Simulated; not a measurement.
## Sn_Ga (metastable zinc-blende GaN host)

Level of theory: PBE, PAW (plane waves to 420 eV). A 2×2×2 supercell of 64 sites was used; the energies come from a 2×2×2 shifted sampling of its zone. Site at the start: the Ga site. Charged cells carry a point-charge image correction with potential alignment at far atoms. Dielectric constants: PBE linear response of the host. Host gap at this level: 1.54 eV. A cell of this size leaves errors of a few tenths of an eV. Levels are measured in PBE's own, too narrow, gap. Spin–orbit coupling is left out. Each state is the lowest found from its start.

```csv
charge,moment (μB),largest move off a lattice site (Å),image correction with alignment (eV)
+1,not spin-polarised,0.10,0.38
0*,fractional,0.11,–
−1*,not spin-polarised,0.13,–
```

* At this level the carrier isn't localised at the defect: at charge 0 electrons occupy the conduction band; at charge −1 electrons occupy the conduction band. Such a state is shallow or no state of the defect, and this cell gives it no level.

Flagged in the runs: a doubtful potential alignment.
